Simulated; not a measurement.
Run on MgZrF6 (Fm-3m, 8 atoms in the cell): dielectric-response calculation.

Method of the run: LDA (PW92), default PAW files made with PBE (plane waves).

```xyz
8
Lattice="0.0000 4.0080 4.0080 4.0080 0.0000 4.0080 4.0080 4.0080 0.0000" Properties=species:S:1:pos:R:3 pbc="T T T"
Mg     4.0080     4.0080     4.0080
Zr     0.0000     0.0000     0.0000
F      2.0231     4.0080     4.0080
F      5.9929     4.0080     4.0080
F      4.0080     2.0231     4.0080
F      4.0080     5.9929     4.0080
F      4.0080     4.0080     2.0231
F      4.0080     4.0080     5.9929
```

Reference input (self-consistent single point, DFT, LDA (PW92), plane waves, default PAW files made with PBE): basis.ecutwfc = 420 eV; kpoints.mp_grid.grid = 6 6 6; hamiltonian.xc = lda; hamiltonian.pseudopotentials = {kind: paw} (the program's default PAW files); scf.occupations.method = fixed. This run's input differs from it in these lines:

Input:
```diff
@@ -20,2 +20,3 @@
     grid: [6, 6, 6]
+    shift: [0.5, 0.5, 0.5]
 hamiltonian:
@@ -27,6 +28,4 @@
     method: fixed
-output:
-  forces: true
-  eigenvalues: true
-  stress: true
+dielectric:
+  field_mesh: kpoints
```

The program printed (abridged):

```
SCF iter   1: F=—  HF=-10754.370418 eV  |F-HF|=—  |Δ(HF+E_count)|=         —  Δρ=1.80e-2  dr2=3.01e-1  ethr=1.77e-3  ⟨swp⟩=4.2  Hψ=8554  notcnv=0  defer=312
all-band conjugate gradients solve this SCF's bands
preconditioner: auto → Resta (q_TF=auto, 2.428 Å⁻¹)
SCF iter   2: F=—  HF=-10754.289681 eV  |F-HF|=—  |Δ(HF+E_count)|=   8.07e-2  Δρ=5.57e-3  dr2=1.75e-2  ethr=4.70e-4  ⟨swp⟩=2.0  Hψ=4715  notcnv=0  defer=312
   [... lines left out ...]
SCF iter   6: F=—  HF=-10754.283205 eV  |F-HF|=—  |Δ(HF+E_count)|=   3.86e-6  Δρ=1.40e-5  dr2=3.36e-7  ethr=3.91e-9  ⟨swp⟩=2.1  Hψ=4162  notcnv=0  defer=144
SCF iter   7: F=—  HF=-10754.283205 eV  |F-HF|=—  |Δ(HF+E_count)|=   6.80e-7  Δρ=3.49e-6  dr2=2.34e-8  ethr=5.25e-10  ⟨swp⟩=2.0  Hψ=3912  notcnv=0  defer=144
SCF iter   8: F=—  HF=-10754.283205 eV  |F-HF|=—  |Δ(HF+E_count)|=   5.05e-8  Δρ=5.31e-7  dr2=2.64e-10  ethr=3.65e-11  ⟨swp⟩=2.1  Hψ=3465  notcnv=0  defer=144
SCF iter   9: F=-10754.283205 eV  HF=-10754.283205 eV  |F-HF|=2.00e-11  |Δ(HF+E_count)|=  1.02e-10  Δρ=2.22e-7  dr2=2.17e-11  ethr=1.00e-12  ⟨swp⟩=10.0  Hψ=8990  notcnv=0
SCF 1 converged in 9 iterations: F = -10754.283205 eV  dr2 = 2.17e-11
DFPT response loops at Γ: preconditioner auto → none (the input reference at scf.mixing.eps_inf says where Resta's filter doesn't serve); β = 0.50 …
Free energy (F): -10754.283205 eV
Internal energy: -10754.283205 eV  (E = F + TS)
E sigma→0 (E₀):  -10754.283205 eV
Fermi energy:    -0.713109 eV
--- Dielectric response (ions clamped): 1 representative field direction + reference, on 63 of 216 k-points (Σ response iterations 8) ---
  k mesh reduced under 2 symmetry operations, with k and −k counted as one. Each operation leaves every solved perturbation unchanged …
  ε∞ (high-frequency dielectric tensor):
        2.052127    -0.000000     0.000000
   [... lines left out ...]
        2.052127    -0.000001    -0.000001
       -0.000001     2.052127    -0.000001
       -0.000001    -0.000001     2.052127
  k-mesh period / interband length: 34.0 Å / 0.87 Å = 38.94 at k = (0.0833, 0.0833, 0.0833), direct gap 6.731 eV — 14 or more, which is no proof of convergence
```

The run converged in 9 iterations. 

Summary of the result:
```
Item                                                                                                                                                       Value
----------------------------------------------------------------------------------------  ----------------------------------------------------------------------
Free energy E − TS (on the zero of these files)                                                                                                   -10754.2832 eV
Top of the valence band (on the code's own zero)                                                                                                        -0.71 eV
Gap on the k-point mesh                                                                                                                                  6.73 eV
ε∞ at this k-point mesh, which may be far from converged in small-gap cells (xx, yy, zz)                                                        2.05, 2.05, 2.05
Born charges at this mesh (mean of the diagonal, e)                                       Mg 2.42, Zr 4.36, F -1.13, F -1.13, F -1.13, F -1.13, F -1.13, F -1.13
```

The starting cell comes from a database of computed structures (which also holds hypothetical and non-ambient phases and stackings), without a prior relaxation at this level. Its lattice was rescaled by up to half a per cent. The shifted mesh does not hold Γ, so a gap read on it misses any band edge there.

The mesh has a lower symmetry than the crystal, so the printed tensors are averaged over the crystal's operations. Here this changes almost nothing: as solved, ε∞ is already isotropic to about 0.000001.

Cost on one core of a shared machine: roughly 2 min.
